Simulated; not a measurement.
The parent structure is CsPbBr$_{3}$ in the cubic perovskite structure (space group Pm-3m, No. 221).

```xyz
5
Lattice="6.0028 0.0000 0.0000 0.0000 6.0028 0.0000 0.0000 0.0000 6.0028" Properties=species:S:1:pos:R:3 pbc="T T T"
Cs     0.0000     0.0000     0.0000
Pb     3.0014     3.0014     3.0014
Br     0.0000     3.0014     3.0014
Br     3.0014     3.0014     0.0000
Br     3.0014     0.0000     3.0014
```

Cartesian axes are those of the cell as printed.

Level of theory: plane-wave PAW DFT at the PBE level (unnamed code 420 eV), scalar-relativistic without spin-orbit coupling.

Before the change:

Pressure: 0.00 GPa
Band gap: 1.78 eV
Shortest interatomic distance: 3.001 Å

The change: a pure shear with ε_yz = ε_zy = 0.0163, atoms relaxed at fixed cell.

Task: What does the calculation give for the energy relative to the base after the change?

Result: The energy rises by 0.6 meV/atom.

Task: What does the calculation give for the pressure after the change?

Result: The pressure (mean of the normal stresses, compression positive) is still 0.00 GPa.

Task: What happens to the band gap?

Result: The band gap decreases by 0.04 eV, from 1.78 eV to 1.74 eV.

Task: What happens to the shortest interatomic distance?

Result: The shortest interatomic distance stays 3.001 Å.

With Pb present, leaving out spin-orbit coupling can change the band edges. The cells carry an imposed strain or load. No phonon test of stability was made. Many cubic perovskites are stable only at high temperature; tilts and polar distortions were not tested. This is not the structure that CsPbBr3 has at room temperature and ambient pressure.
